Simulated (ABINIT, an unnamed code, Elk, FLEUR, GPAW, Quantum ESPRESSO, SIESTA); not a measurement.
# ZnO (P6_3mc, 4 atoms in the cell) computed with different codes at matched settings

Self-consistent single point, at a second geometry (lattice scaled by 0.98). First geometry:

```xyz
4
Lattice="3.2374 0.0000 0.0000 -1.6187 2.8036 0.0000 0.0000 0.0000 5.2221" Properties=species:S:1:pos:R:3 pbc="T T T"
Zn     1.6187     0.9345     2.6141
Zn     0.0000     1.8691     0.0031
O      1.6187     0.9345     4.5940
O      0.0000     1.8691     1.9829
```

Shared settings, as the unnamed code writes them: kpoints.mp_grid.grid = 6 6 4; scf.occupations.method = fermi_dirac; scf.occupations.width = 0.0007 Ry. Potentials and cutoffs stand in the table.

```json
[
 {"code": "ABINIT", "model": "PBE, PAW (JTH v2.0 PBE PAW)", "ΔF from the first geometry (meV/atom)": "44.7", "gap on the mesh (eV)": "0.878", "cutoff": "60 Ry"},
 {"code": "GPAW", "model": "PBE, GPAW PAW datasets PBE (gpaw-data 1.0.1)", "ΔF from the first geometry (meV/atom)": "47.3", "gap on the mesh (eV)": "0.876", "cutoff": "900 eV"},
 {"code": "SIESTA", "model": "GGA PBE, numerical atomic orbitals DZP, PseudoDojo PBE standard norm-conserving potentials (rewritten from UPF to PSML)", "ΔF from the first geometry (meV/atom)": "47.9", "gap on the mesh (eV)": "1.275", "cutoff": "grid 400 Ry"},
 {"code": "FLEUR", "model": "PBE, all-electron FLAPW (FLEUR), scalar-relativistic valence", "ΔF from the first geometry (meV/atom)": "43.8", "gap on the mesh (eV)": "0.908", "cutoff": "Kmax 4.7 1/bohr"},
 {"code": "Quantum ESPRESSO", "model": "PBE, PseudoDojo standard norm-conserving (PBE) pseudopotentials", "ΔF from the first geometry (meV/atom)": "43.4", "gap on the mesh (eV)": "0.964", "cutoff": "85 Ry"},
 {"code": "Elk", "model": "PBE, all-electron FP-LAPW, Elk's shipped species files, LAPW+lo basis", "ΔF from the first geometry (meV/atom)": "–", "gap on the mesh (eV)": "0.890", "cutoff": "rgkmax 7.5"},
 {"code": "unnamed code", "model": "PBE, PAW files", "ΔF from the first geometry (meV/atom)": "46.2", "gap on the mesh (eV)": "0.881", "cutoff": "default"}
]
```

A dash marks a value that a program does not give, or that is left out as unsure.

Gaps are read on the mesh.

The spread over the programs that give each value: ΔF from the first geometry within 4.5 meV/atom; gap on the mesh within 0.399 eV.

SIESTA uses small atom-centred bases, whose incompleteness enters pressures, forces and empty levels differently from a plane-wave cutoff. FLEUR and Elk treat all electrons, but the usual bases taken here (sphere radii, linearisation, local orbitals, empty states) were not tested for convergence, so the values are no reference for the others. In the pressure, SIESTA (by 1.59) lies more than 1 GPa from the median of the plane-wave programs. In the gap, SIESTA (by 0.395) lies more than 0.12 eV from the median of the plane-wave programs.

The starting cell comes from a database of computed structures (which also holds hypothetical and non-ambient phases and stackings), without a prior relaxation at this level. For this run, on top of that: lattice scaled by 0.98.

Left out of this page: CP2K (unsound by tests on forces, stress, charge or solver warnings).

Keys are those of the unnamed code.
